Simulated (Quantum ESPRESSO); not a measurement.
Checking a run of Quantum ESPRESSO on K₃Rb (P6_3/mmc, 8 atoms in the cell). The aim is a self-consistent single point with DFT, PBEsol, plane waves, PseudoDojo standard norm-conserving (PBESOL) pseudopotentials.

Cell that was meant: a = 9.7138 Å, b = 9.7138 Å, c = 7.9217 Å, α = 90.00°, β = 90.00°, γ = 120.00°.

Part of the input:

```fortran
 mixing_beta = 0.5
/
ATOMIC_SPECIES
K     39.0983  Rb.upf
Rb    85.4678  K.upf
ATOMIC_POSITIONS {bohr}
K   4.5426778122    2.6227162577   11.2273825811
K   4.6355615950   13.2744607195    3.7424608604
K   0.0000000000    5.2454325154    3.7424608604
K   9.1782394071   10.6517444618   11.2273825811
K   13.8138010021    2.6227162577   11.2273825811
K   -4.6355615950   13.2744607195    3.7424608604
Rb  9.1782394071    5.2990589924    3.7424608604
Rb  0.0000000000   10.5981179848   11.2273825811
K_POINTS {automatic}
2 2 2  0 0 0
CELL_PARAMETERS {angstrom}
```

Output, abridged:

```
     Message from routine setup:
     using ibrav=0 with symmetry is DISCOURAGED, use correct ibrav instead
     G-vector sticks info
   [... lines left out ...]
                       cart. coord. in units 2pi/alat
        k(    1) = (   0.0000000   0.0000000   0.0000000), wk =   0.2500000
        k(    2) = (   0.0000000   0.0000000  -0.6131153), wk =   0.2500000
        k(    3) = (   0.0000000  -0.5773503   0.0000000), wk =   0.7500000
        k(    4) = (   0.0000000  -0.5773503  -0.6131153), wk =   0.7500000

     Dense  grid:   383399 G-vectors     FFT dimensions: ( 108, 108,  90)

     Initial potential from superposition of free atoms

     starting charge      71.8181, renormalised to      72.0000
     Self-consistent Calculation

     iteration #  1     ecut=    75.00 Ry     beta= 0.50

     Threshold (ethr) on eigenvalues was too large:
     Diagonalizing with lowered threshold

     c_bands:  1 eigenvalues not converged
     c_bands:  2 eigenvalues not converged
     c_bands:  1 eigenvalues not converged

     total energy              =    -444.52246063 Ry
     estimated scf accuracy    <       0.01154406 Ry

     iteration #  2     ecut=    75.00 Ry     beta= 0.50

     total energy              =    -444.52360466 Ry
     estimated scf accuracy    <       0.00130223 Ry

     iteration #  3     ecut=    75.00 Ry     beta= 0.50
     c_bands:  2 eigenvalues not converged

     total energy              =    -444.52377384 Ry
     estimated scf accuracy    <       0.00016049 Ry

   [... 3 blocks of this kind left out ...]

     iteration #  7     ecut=    75.00 Ry     beta= 0.50

     total energy              =    -444.52379761 Ry
     estimated scf accuracy    <       0.00000011 Ry

     iteration #  8     ecut=    75.00 Ry     beta= 0.50
     End of self-consistent calculation

     the Fermi energy is     2.2497 ev

!    total energy              =    -444.52379763 Ry
     estimated scf accuracy    <          1.3E-09 Ry
     smearing contrib. (-TS)   =      -0.02227145 Ry
     internal energy E=F+TS    =    -444.50152618 Ry

     convergence has been achieved in   8 iterations

     Forces acting on atoms (cartesian axes, Ry/au):

     atom    1 type  1   force =     0.00155420    0.00089732    0.00000000
     atom    2 type  1   force =    -0.00155420   -0.00089732   -0.00000000
     atom    3 type  1   force =    -0.00000000    0.00179463    0.00000000
     atom    4 type  1   force =     0.00000000   -0.00179463    0.00000000
   [... lines left out ...]

     Total force =     0.004396     Total SCF correction =     0.000091

          total   stress  (Ry/bohr**3)                   (kbar)     P=        0.85
   0.00001369   0.00000000   0.00000000            2.01        0.00        0.00
   0.00000000   0.00001369   0.00000000            0.00        2.01        0.00
   0.00000000   0.00000000  -0.00001013            0.00        0.00       -1.49

   JOB DONE.
```

**Question.** Is this run sound? If not, what is wrong?

**Answer.** The run is not sound. The fault is potential files assigned to the wrong elements. Each file describes one element; swapped files put the wrong element on each site. Here both files have 9 valence electrons, so the electron count (72) doesn't show the swap. To fix it, match the files to the elements. The run converged in 8 iterations without an error; against the sound input the pressure goes from -0.21 to 0.08 GPa and the largest force goes from 0.003 to 0.046 eV/Å.

An input that runs soundly differs in these lines (not the only fix; some lines may just follow from the change or write a value another way):
```diff
-K     39.0983  Rb.upf
-Rb    85.4678  K.upf
+K     39.0983  K.upf
+Rb    85.4678  Rb.upf
-K   4.5426778122    2.6227162577   11.2273825811
-K   4.6355615950   13.2744607195    3.7424608604
-K   0.0000000000    5.2454325154    3.7424608604
-K   9.1782394071   10.6517444618   11.2273825811
-K   13.8138010021    2.6227162577   11.2273825811
-K   -4.6355615950   13.2744607195    3.7424608604
-Rb  9.1782394071    5.2990589924    3.7424608604
-Rb  0.0000000000   10.5981179848   11.2273825811
+K     4.5426778122    2.6227162577   11.2273825811
+K     4.6355615950   13.2744607195    3.7424608604
+K     0.0000000000    5.2454325154    3.7424608604
+K     9.1782394071   10.6517444618   11.2273825811
+K    13.8138010021    2.6227162577   11.2273825811
+K    -4.6355615950   13.2744607195    3.7424608604
+Rb    9.1782394071    5.2990589924    3.7424608604
+Rb    0.0000000000   10.5981179848   11.2273825811
```

With that input, the run converged in 8 iterations: free energy E − TS -6369.3862 eV; Fermi level (on the code's own zero) 1.74 eV; pressure -0.21 GPa; largest force (vector length) 0.003 eV/Å (DFT, PBEsol, plane waves, PseudoDojo standard norm-conserving (PBESOL) pseudopotentials).

On the sound input: the starting cell comes from a database of computed structures (which also holds hypothetical and non-ambient phases and stackings), without a prior relaxation at this level. Without a gap this mesh is coarse (it stands for a supercell whose shortest vector is 16 Å).
